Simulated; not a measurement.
```xyz
54
Lattice="-0.0055 8.4030 8.4016 8.4037 -0.0068 8.4029 8.4025 8.4030 -0.0055" Properties=species:S:1:pos:R:3 pbc="T T T"
Zn    -0.0493     0.0524    -0.0514
Zn     2.7987     2.8113    -0.1070
Zn     5.5927     5.6016    -0.1085
Zn     2.7497    -0.0583     2.8506
Zn     5.6015     2.7996     2.7964
Zn     8.4582     5.6543     2.8473
Zn     5.6449    -0.0547     5.6478
Zn     8.4529     2.7492     5.6479
Zn    11.2149     5.5918     5.6064
Zn    -0.0030     2.8012     2.7990
Zn     2.7438     5.6579     2.7473
Zn     5.6020     8.4031     2.7942
Zn     2.7978     2.7880     5.6969
Zn     5.5535     5.5471     5.6504
Zn     8.4977     8.4012     5.5985
Zn     5.6078     2.7868     8.3088
Zn     8.4977     5.5932     8.4002
Zn    11.1640     8.3517     8.3544
Zn    -0.1016     5.6028     5.5987
Zn     2.7892     8.5017     5.5990
Zn     5.5471    11.2600     5.6425
Zn     2.8450     5.5483     8.3600
Zn     5.5470     8.4567     8.3456
Zn     8.3950    11.2007     8.2979
Zn     5.5999     5.5970    11.3058
Zn     8.4455     8.3495    11.2506
Zn    11.2008    11.2002    11.2994
Se     1.4122     1.4011     1.3749
Se     4.1859     4.2159     1.3562
Se     7.0032     6.9921     1.3694
Se     4.2004     1.3730     4.2439
Se     7.0315     4.1891     4.2331
S      9.8308     6.9827     4.2441
S      7.0009     1.3960     6.9711
S      9.8230     4.2012     6.9720
S     12.5905     6.9895     6.9742
Se     1.3962     4.2123     4.2295
Se     4.1758     7.0101     4.2179
Se     6.9967     9.8152     4.2415
S      4.1997     4.1684     7.0036
Se     7.0225     7.0000     6.9995
S      9.8135     9.7859     7.0022
Se     6.9932     4.2115     9.7878
S      9.7974     7.0169     9.7848
Se    12.5783     9.8035     9.7761
Se     1.3896     7.0076     6.9801
S      4.1849     9.8405     6.9704
S      6.9760    12.6035     6.9735
Se     4.2043     6.9893     9.8128
Se     7.0278     9.7862     9.7903
Se     9.8053    12.5844     9.7997
S      6.9981     7.0026    12.6253
S      9.7937     9.7999    12.6212
S     12.5887    12.6122    12.6451
```

The mixing enthalpy is taken against the end members in the zinc blende type, relaxed in the same cell and mesh.

Method: PBE (plane waves to 420 eV, PAW). No spin–orbit coupling; PBE gaps are too small against experiment. Its k-point mesh 2×2×2 shifted by 0.5, 0.5, 0.5, Fermi–Dirac width 0.01 eV.

Q: Give the composition and order of this alloy cell, and its volume, bond lengths, mixing enthalpy and gap.

A: A 54-atom cell of Zn(S,Se) started in the zinc blende structure, site fractions S 0.444, Se 0.556, short-range order 0.00 among the nearest mixed sites (0 is random, a negative value favours unlike neighbours), space group P1 at the end.
The volume per atom comes out as 22.00 Å³. The Se–Zn bonds comes out as 2.466 Å on average, from 2.446 to 2.491 (60) and the S–Zn bonds is 2.380 Å on average, from 2.356 to 2.408 (48). The mixing enthalpy per site of the mixed sublattice is 19 meV and the departure of the mean lattice parameter from Vegard's line is under 0.15 %, inside the noise of the relaxations. The PBE gap over the mesh and listed points off it is 1.41 eV.
